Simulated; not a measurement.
For NbO2 (P4₂/mnm, No. 136, 6 atoms in the cell; start mp-2533; high-temperature phase), PBE (plane waves, PAW) gives:

- lattice parameter a: 4.964 Å
- c axis length: 2.918 Å
- cohesive energy: 6.92 eV/atom

What does PBE-D3(BJ) (plane waves, PAW) give for the same quantities?


- lattice constant a: 4.941 Å (drops by 0.5 %)
- lattice parameter c: 2.901 Å (decreases by 0.6 %)
- cohesive energy: 7.18 eV/atom (rises by 0.26 eV/atom)

Changes are worked out from the printed values.

Unless a cell is named, each level is at its own relaxed cell (PBE 11.98, PBE-D3(BJ) 11.80 Å³/atom).

The crystal itself was run without spin with PBE, PBE-D3(BJ); a magnetic state was not tried in these runs. The free Nb atom behind the cohesive energies was set up with 3 unpaired electrons, while its ground state (4d⁴5s¹) has 5, so both cohesive energies can be too high. The change between them comes from the dispersion term and isn't affected.

Caveats: the relaxation could not lower the start's symmetry, so the cell can be a saddle point above a distorted one (PBE, PBE-D3(BJ)). The program's density-functional and Hartree–Fock values are scalar-relativistic unless marked +SOC, with PAW data made under PBE.

A start named mp-… is a Materials Project structure, which need not be a measured phase.
